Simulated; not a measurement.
Take SrTe in the rock salt structure (space group Fm-3m, No. 225; a = 6.719 Å) as the base. Axes: x, y, z lie along the cube axes.

Structures relaxed with PBE, no spin-orbit coupling.

Base:

Simulated powder pattern, Mo Kα, λ = 0.71073 Å (kinematic, ideal powder, no thermal factors, no anomalous dispersion; the 8 strongest lines at most, above 2 %, up to 2θ = 40°):

```tsv
2θ (°)	I/Imax (%)	hkl
12.14	100	(200)
17.21	82	(220)
21.11	31	(222)
24.43	15	(400)
27.36	44	(420)
30.03	33	(422)
37.00	21	(442)
39.08	14	(620)
```

One thing is altered: biaxial strain −2.50 %, plane normal [001], relaxed out of plane (Cartesian); in-plane vectors clamped, the third vector and the atoms free.

Problem. Where do the lines fall after the change?

Solution. 
Simulated powder pattern, Mo Kα, λ = 0.71073 Å (kinematic, ideal powder, no thermal factors, no anomalous dispersion; the 8 strongest lines at most, above 2 %, up to 2θ = 40°):

```json
[
 {"2θ (°)": "12.05", "d (Å)": "3.384", "I/Imax (%)": "54", "hkl": "(002)"},
 {"2θ (°)": "12.46", "d (Å)": "3.276", "I/Imax (%)": "100", "hkl": "(200)"},
 {"2θ (°)": "17.37", "d (Å)": "2.354", "I/Imax (%)": "85", "hkl": "(202)"},
 {"2θ (°)": "17.65", "d (Å)": "2.316", "I/Imax (%)": "41", "hkl": "(220)"},
 {"2θ (°)": "21.43", "d (Å)": "1.911", "I/Imax (%)": "48", "hkl": "(222)"},
 {"2θ (°)": "27.35", "d (Å)": "1.503", "I/Imax (%)": "23", "hkl": "(204)"},
 {"2θ (°)": "27.90", "d (Å)": "1.474", "I/Imax (%)": "22", "hkl": "(402)"},
 {"2θ (°)": "30.66", "d (Å)": "1.344", "I/Imax (%)": "33", "hkl": "(422)"}
]
```

The indices refer to the base's conventional cell; one index is shown for lines that coincide. The space group is now I4/mmm (No. 139).

Whether these cells are dynamically stable was not tested.
